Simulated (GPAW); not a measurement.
## A short convergence ladder for ZnO (P6_3mc, 4 atoms in the cell)

```yaml
crystal:
  lattice:
    - [1.62987, -2.82303, 0.00000]
    - [1.62987, 2.82303, 0.00000]
    - [0.00000, 0.00000, 5.22563]
  atoms:
    - { symbol: Zn, position: [0.66667, 0.33333, 0.50000] }
    - { symbol: Zn, position: [0.33333, 0.66667, 0.00000] }
    - { symbol: O, position: [0.66667, 0.33333, 0.88200] }
    - { symbol: O, position: [0.33333, 0.66667, 0.38200] }
```

Base method: PBE, GPAW PAW datasets PBE (gpaw-data 1.0.1) (plane waves; GPAW).

Base settings: mode = pw; ecut = 950 eV; xc = PBE; kpts = 4 4 2; mesh shift (steps) = 0 0 0; occupations.name = fermi-dirac; occupations.width = 0.02 eV; nbands = -4; convergence.density = 1e-05 e/electron; convergence.energy = 1e-05 eV/electron.

The count of work is k-points × plane waves × bands × iterations; it is no time. Core times come from one kind of shared machine, to one figure; runs under 30 s give none.

**The size of a vacancy's supercell**

On ZnO (P6_3mc, 4 atoms in the cell), and larger cells.

Steps: 1 x 1 x 1 supercell, one Zn atom taken out, nothing relaxed; 2 x 1 x 1 supercell, one Zn atom taken out, nothing relaxed; then 2 x 2 x 1 and 2 x 2 x 2 in the same way, with the mesh thinned in proportion. All cells are neutral and were run without spin polarisation, though a neutral zinc vacancy can carry a magnetic moment, which would lower its energy.

Only quantities that move along the ladder and can be compared are tabulated.

| atoms | energy of the cell with the vacancy less the whole one (holds the removed atom on the program's zero: only its change counts) (eV) | count of work / last | core time / last (rough) |
|---|---|---|---|
| 4 | 7.506 | 0.059 | 0.05 |
| 8 | 7.010 | 0.37 | 0.2 |
| 16 | 6.700 | 0.43 | 0.3 |
| 32 | 6.705 | 1.0 | 1 |

Smallest size that holds the energy of the cell with the vacancy less the whole one (holds the removed atom on the program's zero: only its change counts) within 0.02 eV of the last step, with all finer ones: 16, at 0.43 of the last step's count of work and about 0.3 of the last step's time; the step before is off by 0.31 eV. The last step doubles the cell along c only, so the small change there doesn't show convergence with the lateral size, which stays at 2 x 2.

On the base run: the starting cell has typed, rounded lattice constants, without a prior relaxation at this level. Its lattice was rescaled by up to half a per cent.
